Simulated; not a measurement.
# Number of neighbours of metal in related cells

A. BeF2 (P3₁21)
B. MgF2 (rutile, P4₂/mnm)
C. CaF2 (fluorite, Fm-3m)

Plane-wave PAW calculations with the program, its default PAW set. Each column's cells are at rest at that level. The structures are the rest points that the relaxations reached, not proven lowest. Atoms count as bonded under 1.18 times the sum of their covalent radii (1.35 for H and a metal); two metal atoms count in their first shell alone, and not where both have two or more other neighbours (but for close pairs of Ga, In, Hg or Tl). Mixed cases give the mean and the count of atoms with each number.

```tsv
cell	PBE	r2SCAN (own geometry)
A	4	4
B	6	6
C	8	8
```

With PBE the value is lowest for A and highest for C. With r2SCAN (own geometry) the value is lowest for A and highest for C.
